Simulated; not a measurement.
Migration of S vacancy in BeS (F-43m) in several charge states. Level of theory: PBE, PAW (plane waves to 420 eV).

Each figure is the lowest single hop between equivalent sites among the routes that converged and passed our checks, counted from the lowest site run. It need not be the barrier to long-range diffusion, and untried routes may lie lower. Climbing-image NEB, static nuclei, fixed cells, no finite-size correction. Saddle orders were checked for a part of the study's bands only and are not shown. Vacancies start on their lattice site; split forms were not set up. Charge states are imposed.

```
State                                                                Route  Hop (Å)  Barrier (eV)                     Cell
---------  ---------------------------------------------------------------  -------  ------------  -----------------------
charge 0                                 a nearby S jumps into the vacancy     3.35           [?]  64 sites, 2×2×2 shifted
charge +2                                a nearby S jumps into the vacancy     3.47          2.29  64 sites, 2×2×2 shifted
```

### Question
What belongs in the gaps?

### Answer

- charge 0, Barrier (eV): 3.78
